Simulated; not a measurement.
## VN, alloy series

Start from VN in the zinc blende structure (space group F-43m, No. 216; a = 4.383 Å; a model cell, its experimental status unchecked).

The other end (x = 1) is NbN in the zinc blende structure (space group F-43m, No. 216; a model cell, its experimental status unchecked): 13.16 Å³/atom, gap zero; this end may not be an ambient phase.

Nb replaces a fraction x of V; each row is one arrangement (x, atoms in the cell, starting space group or random), fully relaxed.

Method: Kohn–Sham DFT with the PBEsol functional, run with PAW and 420 eV plane waves, no spin-orbit coupling.

Notes on the quantities. mixing energy: to 0.01 eV only: unlike meshes or grids; against an end that may be hypothetical.

| change | mixing energy | density |
|---|---|---|
| base | – | 5.12 g/cm³ |
| x(Nb) = 0.25, 8 atoms, Cm | … | 5.66 g/cm³ |
| x(Nb) = 0.25, 8 atoms, P-4m2 | +0.01 eV/atom | 5.62 g/cm³ |
| x(Nb) = 0.333, 6 atoms, I-4m2 | +0.01 eV/atom | 5.76 g/cm³ |
| x(Nb) = 0.5, 8 atoms, P-4m2 | … | 6.02 g/cm³ |
| x(Nb) = 0.75, 8 atoms, R3m | -0.03 eV/atom | 6.47 g/cm³ |
| x(Nb) = 0.75, 8 atoms, I-42m | 0.00 eV/atom | 6.43 g/cm³ |
| x(Nb) = 0.75, 8 atoms, Cm | … | 6.48 g/cm³ |

Q: Complete the table.

A: 
- x(Nb) = 0.25, 8 atoms, Cm, mixing energy: -0.01 eV/atom
- x(Nb) = 0.5, 8 atoms, P-4m2, mixing energy: +0.02 eV/atom
- x(Nb) = 0.75, 8 atoms, Cm, mixing energy: -0.06 eV/atom

The magnetic state is the one reached from the starting moments; the real material's order can differ, and small cells can't hold many antiferromagnetic ones. These are small ordered cells, not random alloys; other orderings at the same x differ. Both ends stayed in the cubic two-atom cell, while the alloy cells of lower symmetry could also distort, so a negative mixing energy may come from that distortion and doesn't show that V and Nb favour mixing. Whether these cells are dynamically stable was not tested. Seeded moments were not kept for x(Nb) = 0.25, 8 atoms, Cm, the base, x(Nb) = 0.25, 8 atoms, P-4m2 and x(Nb) = 0.333, 6 atoms, I-4m2 and more. Spin-polarised in the final run: x(Nb) = 0.5, 8 atoms, P-4m2 and x(Nb) = 0.75, 8 atoms, R3m; the other runs are not.
